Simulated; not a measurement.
Cost and result by functional for the adsorption energy of Cl on the 1x1 (0001) surface of hexagonal WC (cut with top plane W), one in a 2x2 cell, started at the site 'bridge W-W (span 2.9 Å)', in the program (plane waves, PAW). Single points on the PBE structure, on one kind of machine; costs are rough ratios of the slab run's core time (references not counted) to the cheapest single point. r2SCAN's cost holds its higher cutoff (500 against 420 eV). Differences are taken against r2SCAN for comparison alone: no measured value is at hand, so the table doesn't rank accuracy.

Host crystal: hexagonal WC, a metal or without a clear band gap (PBE).

Set-up: 29 atoms, 8.4 Å thick at the start under the adsorbate (thin: gaps and levels are the slab's own); mesh 6x6x1; 0.1 eV smearing; dipole correction on; 12 atoms held, the rest relaxed; start symmetry kept, larger cells not searched; no spin, no spin-orbit, no U, no dispersion correction. At the end it is bonded to 3 W. In PBE it is, or lies within 0.03 eV of, the lowest of the starts that converged. These notes are the PBE run's. Adsorption energies are against ½ Cl2(g). A negative adsorption energy means that the adsorbate is more stable on the surface than in its reference.

```csv
functional,relative cost,adsorption energy (eV),less r2SCAN (eV)
RPBE,1,-2.53,0.67
r2SCAN,2,-3.20,0.00
PBE (the relaxed run's value),–,-2.83,0.37
```

The values span 0.67 eV, while the single points' costs differ by a factor of roughly 2. Differences are of unrounded values.

The program is a quantum-chemistry and plane-wave code.
